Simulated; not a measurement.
Start from CuI in the zinc blende structure (space group F-43m, No. 216; a = 6.079 Å). Axes: x, y, z lie along the cube axes.

(Cell as relaxed with PBE.)

Levels (PAW): PBE (420 eV, no spin-orbit coupling); r2SCAN (500 eV, spin-orbit coupling left out).

Each level relaxes its own structure.

```json
[
 {"base": "volume per atom", "PBE": "28.09 Å³", "r2SCAN": "27.31 Å³"},
 {"base": "lattice parameter a", "PBE": "6.079 Å", "r2SCAN": "6.023 Å"},
 {"base": "band gap", "PBE": "1.10 eV", "r2SCAN": "1.67 eV"}
]
```

One thing is altered: a free-standing slab of 4 layers (8 atoms, 2 a layer) is cut normal to [110], with 15 Å of vacuum and the in-plane cell held at bulk.

| quantity | PBE | r2SCAN |
|---|---|---|
| excess energy per area of both faces (slab less bulk energy over the cell's area: twice a surface energy) | 0.16 J/m² | ? |
| band gap | 1.62 eV | ? |
| shift of the gap caused by the change | +0.52 eV | ? |

Q: Predict the r2SCAN column.

A: 
- excess energy per area of both faces (slab less bulk energy over the cell's area: twice a surface energy), r2SCAN: 0.28 J/m²
- band gap, r2SCAN: 2.13 eV
- shift of the gap caused by the change, r2SCAN: +0.46 eV

PBE's excess energy per area of both faces lies 0.12 J/m² below r2SCAN's; PBE's band gap lies 0.51 eV below r2SCAN's; PBE's shift of the gap caused by the change lies 0.055 eV above r2SCAN's. Neither level is exact; r2SCAN is the comparison here, not a measurement.

Slab and bulk use different k-meshes, which limits the precision of the excess energy. Spin-orbit coupling, missing from the scalar runs, can matter with I. No phonon test of stability was made. The final runs are not spin-polarised.
